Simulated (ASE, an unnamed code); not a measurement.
A thermal frame of Al3Sc (Cu3Au type, fully ordered), cell Sc27Al81, started from the crystal [in the CHGNet run: it stayed crystalline; mean temperature 308 K (target 300 K); density 2.91 g/cm³, volume +4 % from the start crystal's], from MD with the machine-learned potential CHGNet 0.3.0 in ASE at 300 K. The numbers are results of r2SCAN (plane waves, PAW; the unnamed code), not measurements.

- plane-wave cutoff = 500 eV
- k-points = one point, (1/4, 1/4, 1/4)
- Fermi-Dirac width = 0.086 eV
- spin = not polarised; no spin-orbit coupling

A check of the k-sampling: on the last frame of the same run a denser mesh moved the PBE forces by 0.026 eV/Å rms, the static pressure by 0.01 GPa and the free energy by -3 meV/atom. CHGNet's forces on these frames are only 0.51 times the DFT ones, so the atoms are displaced more than DFT's own dynamics would at this temperature.

```
CELL_PARAMETERS angstrom
     12.47731     0.00000     0.00000
      0.00000    12.47731     0.00000
      0.00000     0.00000    12.47731
ATOMIC_POSITIONS crystal
  Sc 0.98032 0.02585 0.01887
  Al 0.99997 0.18077 0.17968
  Al 0.15605 0.00987 0.17107
  Al 0.15867 0.17372 0.00809
  Sc 0.00014 0.01329 0.33341
  Al 0.99369 0.18873 0.51302
  Al 0.15374 0.02504 0.50863
  Al 0.16396 0.17489 0.33720
  Sc 0.98207 0.01175 0.66882
  Al 0.99928 0.18638 0.84797
  Al 0.15533 0.02738 0.82211
  Al 0.14783 0.16830 0.65753
  Sc 0.97641 0.34317 0.01438
  Al 0.98931 0.51617 0.16745
  Al 0.15537 0.33518 0.18561
  Al 0.15016 0.51152 0.00627
  Sc 0.98239 0.33833 0.34732
  Al 0.00648 0.50125 0.50553
  Al 0.16337 0.33106 0.50221
  Al 0.16794 0.50379 0.34593
  Sc 0.99272 0.34941 0.68310
  Al 0.99154 0.50908 0.85843
  Al 0.17074 0.34468 0.86968
  Al 0.16242 0.50888 0.65987
  Sc 0.97845 0.68366 0.01690
  Al 0.00447 0.85392 0.18154
  Al 0.14674 0.65539 0.17770
  Al 0.15442 0.84869 0.01733
  Sc 0.99374 0.66813 0.34485
  Al 0.00475 0.84175 0.49879
  Al 0.17730 0.66245 0.50236
  Al 0.17169 0.83397 0.34821
  Sc 0.99314 0.67369 0.66704
  Al 0.98258 0.83778 0.83386
  Al 0.15686 0.67538 0.82922
  Al 0.15795 0.85997 0.66884
  Sc 0.32037 0.99850 0.01582
  Al 0.32797 0.16793 0.16354
  Al 0.49497 0.00002 0.18200
  Al 0.49923 0.15841 0.00701
  Sc 0.30956 0.00111 0.33981
  Al 0.32280 0.16352 0.50499
  Al 0.50829 0.00466 0.51531
  Al 0.47066 0.15835 0.36459
  Sc 0.33002 0.01076 0.66769
  Al 0.34616 0.16335 0.83731
  Al 0.48539 0.00139 0.84609
  Al 0.50287 0.18140 0.67745
  Sc 0.32375 0.33757 0.03191
  Al 0.32091 0.50589 0.16815
  Al 0.49383 0.32968 0.16950
  Al 0.48751 0.50499 0.02588
  Sc 0.32677 0.34456 0.34132
  Al 0.33959 0.50615 0.50384
  Al 0.48953 0.33293 0.52305
  Al 0.50785 0.50349 0.34212
  Sc 0.31892 0.32837 0.68015
  Al 0.33305 0.50878 0.85333
  Al 0.49207 0.34733 0.85013
  Al 0.48925 0.51174 0.67197
  Sc 0.32141 0.68419 0.00653
  Al 0.30503 0.83137 0.17972
  Al 0.48342 0.69108 0.17533
  Al 0.49205 0.84418 0.03476
  Sc 0.33290 0.66022 0.34536
  Al 0.33196 0.84977 0.51106
  Al 0.47899 0.69833 0.51340
  Al 0.49119 0.84929 0.34729
  Sc 0.31674 0.67790 0.68883
  Al 0.31642 0.84759 0.84203
  Al 0.50537 0.67541 0.82680
  Al 0.50059 0.83205 0.67965
  Sc 0.66522 0.01137 0.00299
  Al 0.64875 0.17074 0.18279
  Al 0.82509 0.01417 0.16338
  Al 0.80851 0.17679 0.00833
  Sc 0.66389 0.00268 0.32937
  Al 0.64869 0.17755 0.51097
  Al 0.82191 0.99626 0.49608
  Al 0.81776 0.17609 0.34835
  Sc 0.65778 0.00256 0.68140
  Al 0.66775 0.18399 0.84110
  Al 0.83361 0.01602 0.84952
  Al 0.82995 0.18002 0.68047
  Sc 0.65848 0.32888 0.00254
  Al 0.63982 0.50475 0.16694
  Al 0.80170 0.34127 0.17038
  Al 0.83177 0.51750 0.00846
  Sc 0.64289 0.33595 0.35669
  Al 0.66025 0.51651 0.50603
  Al 0.82870 0.36158 0.51500
  Al 0.80736 0.50492 0.33006
  Sc 0.65506 0.34828 0.67332
  Al 0.65582 0.50694 0.82978
  Al 0.81852 0.35934 0.83536
  Al 0.83184 0.50800 0.67245
  Sc 0.64664 0.67625 0.99506
  Al 0.66742 0.83749 0.17482
  Al 0.81972 0.66099 0.18210
  Al 0.82972 0.85033 0.99586
  Sc 0.65320 0.67327 0.34322
  Al 0.66049 0.83495 0.50810
  Al 0.82746 0.67138 0.51244
  Al 0.83927 0.83008 0.33108
  Sc 0.66677 0.66611 0.67004
  Al 0.63971 0.84201 0.84197
  Al 0.82417 0.69332 0.83514
  Al 0.82185 0.84003 0.66994
```

Question: Give the forces on atoms 8, 9, 15, 19, 21, 51, 53, 57, 58, 63, 69, 86, 93, 99, 100, 102 (eV/Å), the static pressure (no kinetic part).

Answer: 
```json
[
 {"atom": "Al8", "Fx Fy Fz": "-0.328 0.173 0.220"},
 {"atom": "Sc9", "Fx Fy Fz": "0.303 -0.148 -0.019"},
 {"atom": "Al15", "Fx Fy Fz": "-0.172 0.588 -0.387"},
 {"atom": "Al19", "Fx Fy Fz": "-0.144 0.391 0.412"},
 {"atom": "Sc21", "Fx Fy Fz": "0.646 -0.249 -0.261"},
 {"atom": "Al51", "Fx Fy Fz": "-0.021 0.136 0.765"},
 {"atom": "Sc53", "Fx Fy Fz": "0.647 -0.685 -0.184"},
 {"atom": "Sc57", "Fx Fy Fz": "0.425 0.909 -0.090"},
 {"atom": "Al58", "Fx Fy Fz": "-0.243 -0.155 -0.278"},
 {"atom": "Al63", "Fx Fy Fz": "0.393 -1.007 0.336"},
 {"atom": "Sc69", "Fx Fy Fz": "1.060 0.041 -1.312"},
 {"atom": "Al86", "Fx Fy Fz": "1.019 0.107 0.439"},
 {"atom": "Sc93", "Fx Fy Fz": "0.584 -0.299 -0.051"},
 {"atom": "Al99", "Fx Fy Fz": "-0.321 0.598 -0.516"},
 {"atom": "Al100", "Fx Fy Fz": "-0.643 -0.238 0.596"},
 {"atom": "Al102", "Fx Fy Fz": "0.037 0.361 -0.121"}
]
```
* **static pressure (no kinetic part)**: -2.30 GPa
